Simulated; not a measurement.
Antifluorite Be₂C was calculated with r²SCAN50 (plane waves, PAW).

Run with plane-wave cutoff 520 eV, 10×10×10 k mesh, Fermi–Dirac smearing 0.01 eV, scalar-relativistic PAW data made under PBE.

The cell has the measured lattice: a = b = c = 4.3400 Å, α = β = γ = 90.00°.

### Question
Predict the band gap and smallest direct gap on the k points sampled.

### Answer

- band gap = 4.12 eV (on the SCF k mesh) (indirect)
- smallest direct gap on the k points sampled = 7.61 eV

Note: cell and atoms aren't relaxed at this level (pressure -7.2 GPa).

Static lattice: no zero-point or thermal effects.

Cost on a shared machine: about 2.0 core-minutes (a rough figure).

The program is a code for electronic structure.
